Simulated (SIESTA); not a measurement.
# How a calculation on a (100) slab of CoSi (cut from a parent of space group no. 198; 16 atoms in the cell) responds to its settings

```yaml
crystal:
  lattice:
    - [4.28275, 0.00000, 0.00000]
    - [0.00000, 4.28275, 0.00000]
    - [0.00000, 0.00000, 21.48730]
  atoms:
    - { symbol: Co, position: [0.64590, 0.35410, 0.47024] }
    - { symbol: Co, position: [0.35410, 0.85410, 0.42777] }
    - { symbol: Co, position: [0.85410, 0.64590, 0.36824] }
    - { symbol: Co, position: [0.14590, 0.14590, 0.32577] }
    - { symbol: Co, position: [0.64590, 0.35410, 0.67423] }
    - { symbol: Co, position: [0.35410, 0.85410, 0.63175] }
    - { symbol: Co, position: [0.85410, 0.64590, 0.57223] }
    - { symbol: Co, position: [0.14590, 0.14590, 0.52976] }
    - { symbol: Si, position: [0.34346, 0.65654, 0.32795] }
    - { symbol: Si, position: [0.65654, 0.15654, 0.36608] }
    - { symbol: Si, position: [0.15654, 0.34346, 0.42994] }
    - { symbol: Si, position: [0.84346, 0.84346, 0.46807] }
    - { symbol: Si, position: [0.34346, 0.65654, 0.53193] }
    - { symbol: Si, position: [0.65654, 0.15654, 0.57006] }
    - { symbol: Si, position: [0.15654, 0.34346, 0.63393] }
    - { symbol: Si, position: [0.84346, 0.84346, 0.67205] }
```

Base run A: GGA revPBE, numerical atomic orbitals DZP, PseudoDojo PBE standard norm-conserving potentials (rewritten from UPF to PSML) run with SIESTA 5.4.2, self-consistent single point.

Its settings: XC.functional = GGA; XC.authors = revPBE; potentials = PseudoDojo PBE standard; PAO.BasisSize = DZP; PAO.EnergyShift = 0.01 Ry; MeshCutoff = 400 Ry; kgrid.MonkhorstPack = 8 8 1; OccupationFunction = MP; OccupationMPOrder = 0; ElectronicTemperature = 1578.21 K; MaxSCFIterations = 150; SCF.Mixer.Method = Broyden; SCF.Mixer.Weight = 0.1; SCF.Mixer.History = 6; SCF.DM.Tolerance = 1.0E-05.

The starting cell comes from a database of computed structures (which also holds hypothetical and non-ambient phases and stackings), without a prior relaxation at this level. The slab is cut from that crystal, and its faces are unrelaxed. Its lattice was rescaled in the plane by a random factor within 2.5 % of one. Spin polarisation is off. Values carry the incompleteness of an atom-centred basis. In the base run, forces exceed 1 eV/Å. SIESTA by default also requires the Hamiltonian to converge (SCF.H.Tolerance, left at its default in all runs), so a looser SCF.DM.Tolerance doesn't by itself end a run early.

ΔF is the free energy per atom less that of run A. A dash stands where there is no value to compare (another energy zero or no entropy term, no result, no spin, no clean gap, or a mesh too coarse for one). 

Run A gave: largest force (eV/Å) 1.373; ending converged.

Runs:
- B: SCF.DM.Tolerance = 1.0E-02
- C: SCF.DM.Tolerance = 1.0E-03
- D: SCF.DM.Tolerance = 1.0E-04
- E: SCF.DM.Tolerance = 1.0E-06
- F: SCF.DM.Tolerance = 1.0E-07

Question: What does run F change against A?

Answer: The run ended unconverged after 150 iterations.

Question: What does run E change against A?

Answer: The run ended unconverged after 150 iterations.

```json
[
 {"run": "A", "ΔF (meV/atom)": "0.00", "largest force (eV/Å)": "1.373", "ending": "converged"},
 {"run": "B", "ΔF (meV/atom)": "0.00", "largest force (eV/Å)": "1.373", "ending": "converged"},
 {"run": "C", "ΔF (meV/atom)": "0.00", "largest force (eV/Å)": "1.373", "ending": "converged"},
 {"run": "D", "ΔF (meV/atom)": "0.00", "largest force (eV/Å)": "1.373", "ending": "converged"},
 {"run": "E", "ΔF (meV/atom)": "–", "largest force (eV/Å)": "–", "ending": "not converged"},
 {"run": "F", "ΔF (meV/atom)": "–", "largest force (eV/Å)": "–", "ending": "not converged"}
]
```
